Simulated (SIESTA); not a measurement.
SIESTA run on KF (Fm-3m, 2 atoms in the cell): self-consistent single point.

Level of theory: GGA PBEsol, numerical atomic orbitals DZP, PseudoDojo PBEsol standard norm-conserving potentials (rewritten from UPF to PSML) (SIESTA).

```
KF
1.0
    0.00000     2.65627     2.65627
    2.65627     0.00000     2.65627
    2.65627     2.65627     0.00000
K F
1 1
Direct
  0.00000   0.00000   0.00000
  0.50000   0.50000   0.50000
```

Reference input (self-consistent single point, DFT, GGA PBE, numerical atomic orbitals DZP, PseudoDojo PBE standard norm-conserving potentials (rewritten from UPF to PSML)): XC.functional = GGA; XC.authors = PBE; potentials = PseudoDojo PBE standard; PAO.BasisSize = DZP; PAO.EnergyShift = 0.01 Ry; MeshCutoff = 300 Ry; kgrid.MonkhorstPack = 6 6 6; OccupationFunction = FD; ElectronicTemperature = 10 K; MaxSCFIterations = 150; SCF.Mixer.Method = Broyden; SCF.Mixer.Weight = 0.25. This run's input differs from it in these lines:

```diff
@@ -1,2 +1,2 @@
-# files in the folder: K.psml F.psml (PseudoDojo PBE standard)
+# files in the folder: K.psml F.psml (PseudoDojo PBEsol standard)
 SystemName  KF
@@ -23,3 +23,3 @@
 XC.functional                GGA
-XC.authors                   PBE
+XC.authors                   PBEsol
 PAO.BasisSize                DZP
```

Output, abridged:

```
        iscf     Eharris(eV)        E_KS(eV)     FreeEng(eV)     dDmax    Ef(eV) dHmax(eV)
   scf:    1    -1483.636977    -1485.012422    -1485.012422  0.680670 -9.945806  7.383678
   scf:    2    -1486.347494    -1485.781412    -1485.781412  0.166633 -6.689674  2.806790
   scf:    3    -1485.980249    -1485.928659    -1485.928659  0.131621 -7.442330  0.622416
   scf:    4    -1485.937552    -1485.936895    -1485.936895  0.094663 -3.939938  0.418482
   scf:    5    -1485.937939    -1485.937429    -1485.937429  0.001650 -3.965293  0.368802
   [... 5 lines left out ...]
   scf:   11    -1485.939401    -1485.939401    -1485.939401  0.000136 -3.934678  0.000794
   scf:   12    -1485.939401    -1485.939401    -1485.939401  0.000039 -3.934162  0.000229
   scf:   13    -1485.939401    -1485.939401    -1485.939401  0.000011 -3.934037  0.000099
   scf:   14    -1485.939401    -1485.939401    -1485.939401  0.000005 -3.934000  0.000057
SCF Convergence by DM+H criterion
max |DM_out - DM_in|         :     0.0000046859
max |H_out - H_in|      (eV) :     0.0000571329
SCF cycle converged after 14 iterations

Using DM_out to compute the final energy and forces

siesta: E_KS(eV) =            -1485.9394

siesta: E_KS - E_eggbox =     -1485.9394

siesta: Atomic forces (eV/Ang):
     1   -0.000000   -0.000000   -0.000000
     2    0.000000    0.000000    0.000000
   Tot    0.000000    0.000000    0.000000
   Max    0.000000
   Res    0.000000    sqrt( Sum f_i^2 / 3N )
   Max    0.000000    constrained

Stress tensor Voigt[x,y,z,yz,xz,xy] (kbar):       33.81       33.81       33.81       -0.06       -0.06       -0.06
(Free)E + p*V (eV/cell)    -1486.7305
Target enthalpy (eV/cell)    -1485.9394

siesta: Program's energy decomposition (eV):
siesta: FreeEng =     -1485.939401

   [... lines left out ...]
siesta:     0.021104   -0.000036   -0.000036
siesta:    -0.000036    0.021104   -0.000036
siesta:    -0.000036   -0.000036    0.021104

siesta: Cell volume =         37.484189 Ang**3

siesta: Pressure (static):
siesta:                Solid            Molecule  Units
siesta:          -0.00022985         -0.00022985  Ry/Bohr**3
siesta:          -0.02110359         -0.02110359  eV/Ang**3
siesta:         -33.81167780        -33.81167826  kBar
```

The run converged in 14 iterations. Against the reference run the pressure goes from -1.03 to -3.38 GPa and the gap on the mesh goes from 5.604 to 5.493 eV.

The starting cell comes from a database of computed structures (which also holds hypothetical and non-ambient phases and stackings), without a prior relaxation at this level. Its lattice was rescaled by a random factor within 2.5 % of one. Values carry the incompleteness of an atom-centred basis. The basis of the alkali or alkaline-earth atoms may lack their empty d shell, which can raise the gap. With a pressure of about -3 GPa the cell is away from its equilibrium volume at this level.
